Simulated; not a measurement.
A self-consistent single point of GaN (P6_3mc, 4 atoms in the cell) with the unnamed code.

Method of the run: PBEsol, PAW files made with PBE (plane waves; the unnamed code).

```xyz
4
Lattice="3.1376 0.0000 0.0000 -1.5688 2.7172 0.0000 0.0000 0.0000 5.1088" Properties=species:S:1:pos:R:3 pbc="T T T"
Ga     1.5688     0.9057     2.5497
Ga     0.0000     1.8115     5.1041
N      1.5688     0.9057     4.4749
N      0.0000     1.8115     1.9205
```

Reference input (self-consistent single point, DFT, PBE, plane waves, PAW files): kpoints.mp_grid.grid = 6 6 4; hamiltonian.xc = pbe; hamiltonian.pseudopotentials = {kind: paw} (the program's default PAW files); scf.occupations.method = fermi_dirac; scf.occupations.width = 0.05 eV. This run's input differs from it in these lines:

Unnamed-code input:
```diff
@@ -13,3 +13,3 @@
 hamiltonian:
-  xc: pbe
+  xc: pbesol
   pseudopotentials: { paw: { folder: ./paw }, kind: paw }
```

Log, with long lists cut:

```
SCF iter   1: F=—  HF=-8246.914540 eV  |F-HF|=—  |Δ(HF+E_count)|=         —  Δρ=1.10e-1  dr2=4.57e0  ethr=3.10e-3  ⟨swp⟩=4.3  Hψ=1802  notcnv=0
all-band conjugate gradients solve this SCF's bands
preconditioner: auto → Resta (q_TF=auto, 2.643 Å⁻¹)
SCF iter   2: F=—  HF=-8245.767375 eV  |F-HF|=—  |Δ(HF+E_count)|=    1.15e0  Δρ=4.70e-2  dr2=5.24e-1  ethr=3.10e-3  ⟨swp⟩=2.2  Hψ=1068  notcnv=0
   [... lines left out ...]
SCF iter   6: F=—  HF=-8245.643602 eV  |F-HF|=—  |Δ(HF+E_count)|=   6.22e-4  Δρ=6.64e-4  dr2=1.43e-4  ethr=4.61e-6  ⟨swp⟩=2.4  Hψ=852  notcnv=0
SCF iter   7: F=—  HF=-8245.643664 eV  |F-HF|=—  |Δ(HF+E_count)|=   6.20e-5  Δρ=1.11e-4  dr2=6.01e-6  ethr=3.96e-7  ⟨swp⟩=2.0  Hψ=747  notcnv=0
SCF iter   8: F=—  HF=-8245.643657 eV  |F-HF|=—  |Δ(HF+E_count)|=   7.72e-6  Δρ=1.53e-5  dr2=7.85e-8  ethr=2.78e-10  ⟨swp⟩=3.5  Hψ=2205  notcnv=0
SCF iter   9: F=-8245.643657 eV  HF=-8245.643657 eV  |F-HF|=4.86e-10  |Δ(HF+E_count)|=   7.84e-8  Δρ=1.89e-6  dr2=1.57e-9  ethr=2.18e-10  ⟨swp⟩=2.2  Hψ=1642  notcnv=0
SCF 1 converged in 9 iterations: F = -8245.643657 eV  dr2 = 1.57e-9
Free energy (F): -8245.643657 eV
Internal energy: -8245.643657 eV  (E = F + TS)
E sigma→0 (E₀):  -8245.643657 eV
Fermi energy:    11.396690 eV
--- Forces (eV/Å), atoms counted from 1 ---
  atom   1  Ga    -0.00000000    -0.00000000     0.01614340
  atom   2  Ga    -0.00000000     0.00000000     0.01614340
  atom   3  N      0.00000000     0.00000000    -0.01614113
  atom   4  N      0.00000000    -0.00000000    -0.01614113
--- Stress (GPa, compression-positive) ---
        8.989007       0.000000       0.000000
        0.000000       8.989007       0.000000
        0.000000       0.000000       8.995105
  P = ⅓ Tr σ = 8.9910 GPa (89.910 kbar)
  The stress holds the Pulay correction. Without it, at fixed plane waves, as pw.x and ABINIT print it: P = 8.6729 GPa
```

The run converged in 9 iterations. Against the reference run the pressure goes from 15.68 to 8.99 GPa, the largest force stays at 0.016 eV/Å and the gap on the mesh goes from 2.225 to 2.167 eV.

The starting cell comes from a database of computed structures (which also holds hypothetical and non-ambient phases and stackings), without a prior relaxation at this level. Its lattice was rescaled by a random factor within 2.5 % of one. With a pressure of about 9 GPa the cell is away from its equilibrium volume at this level. The unnamed code's pressure includes its estimate of the finite-basis (Pulay) stress.
